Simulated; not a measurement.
System: PbI2 (P3m1, No. 156). Method: PBE (PAW).

Numerical settings: plane-wave cutoff 500 eV, 12×12×2 k mesh (along the axes of the cell as run), Fermi–Dirac smearing 0.05 eV, scalar-relativistic PAW data made under PBE.

Cell (relaxed at this level):

```
PbI2
1.0
    4.67397     0.00000     0.00000
   -2.33699     4.04778     0.00000
    0.00000     0.00000    23.44506
Pb I
3 6
Direct
  0.00000   0.00000   0.66667
  0.33333   0.66667   0.33326
  0.33333   0.66667   0.00008
  0.66667   0.33333   0.41254
  0.66667   0.33333   0.07936
  0.33333   0.66667   0.58737
  0.00000   0.00000   0.92079
  0.00000   0.00000   0.25396
  0.66667   0.33333   0.74596
```

Task: Estimate the band gap that the calculation returns.

Result: 
band gap: 2.44 eV (on the SCF k mesh)

Note: the cell comes from a level without a dispersion term, which matters for the spacing of layers, chains or molecules; the volume lies 18 % above that of the published cell; the cell has widely spaced layers and the level no dispersion term, so their spacing and the moduli can rest on weak binding.

Spin–orbit coupling is not included; with these elements it can move the gap by several tenths of an eV or more.

The computed numbers hold no vibrational or temperature effects.
